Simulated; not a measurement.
For ScSi (Cmcm, No. 63; cell taken from a computed entry), PBEsol (plane waves, PAW) gives:

| Property | Value |
|---|---|
| bulk modulus B0 | 108 GPa |
| cohesive energy | 5.65 eV/atom |

What does r²SCAN (PAW) give for the same quantities?


- bulk modulus: 107 GPa (is nearly the same)
- cohesive energy: 5.21 eV/atom (falls by 0.44 eV/atom)

Changes are worked out from the printed values.

Unless a cell is named, each level is at its own relaxed cell (PBEsol 17.64, r²SCAN 18.11 Å³/atom).

The crystal itself was run without spin with PBEsol, r²SCAN; a magnetic state was not tried in these runs. The cohesive energies use spin-polarised free atoms, and the Sc atom's state differs: it was set up with one unpaired electron for PBEsol and with three for r²SCAN. The real Sc atom has one in its ground state, so the change in cohesive energy isn't only a change in how the crystal is bound.

Caveats: the bulk modulus is −V dP/dV from two relaxed cells at ±2 % in volume (PBEsol, r²SCAN); the relaxation could not lower the start's symmetry, so the cell can be a saddle point above a distorted one (PBEsol, r²SCAN). The program's density-functional and Hartree–Fock values are scalar-relativistic unless marked +SOC, with PAW data made under PBE.
